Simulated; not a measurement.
## How far PBE and r2SCAN part for SnTe, uniaxial strain ε_yy = −0.85 %

Start from SnTe in the rock salt structure (space group Fm-3m, No. 225; a = 6.4092 Å). Axes: x, y, z lie along the cube axes.

(Cell as relaxed with PBE.)

Levels (PAW): PBE (420 eV, spin-orbit coupling left out); r2SCAN (500 eV, no SOC).

Each level relaxes its own structure.

```json
[
 {"base": "volume per atom", "PBE": "32.91 Å³", "r2SCAN": "32.30 Å³"},
 {"base": "lattice parameter a", "PBE": "6.409 Å", "r2SCAN": "6.370 Å"},
 {"base": "band gap", "PBE": "0.05 eV", "r2SCAN": "0.13 eV"}
]
```

Perturbation: the cell is compressed by 0.85 % along y with no lateral relaxation, atoms relaxed at fixed cell.

```json
[
 {"quantity": "energy relative to the base (free energy F)", "PBE": "+0.9 meV/atom", "r2SCAN": "…"},
 {"quantity": "shortest interatomic distance", "PBE": "3.177 Å", "r2SCAN": "…"},
 {"quantity": "pressure (mean of the normal stresses, compression positive)", "PBE": "0.4 GPa", "r2SCAN": "…"}
]
```

**Question.** What does r2SCAN give?

**Answer.** 
- energy relative to the base (free energy F), r2SCAN: +1.0 meV/atom
- shortest interatomic distance, r2SCAN: 3.158 Å
- pressure (mean of the normal stresses, compression positive), r2SCAN: 0.4 GPa

PBE's shortest interatomic distance lies 0.0196 Å above r2SCAN's (0.6 %); the two agree on the pressure. Neither level is exact; r2SCAN is the comparison here, not a measurement.

Spin-orbit coupling, missing from the scalar runs, can matter with Te. Whether these cells are dynamically stable was not tested. All final runs are without spin polarisation. The zero or small gap of SnTe can change with the level of theory.
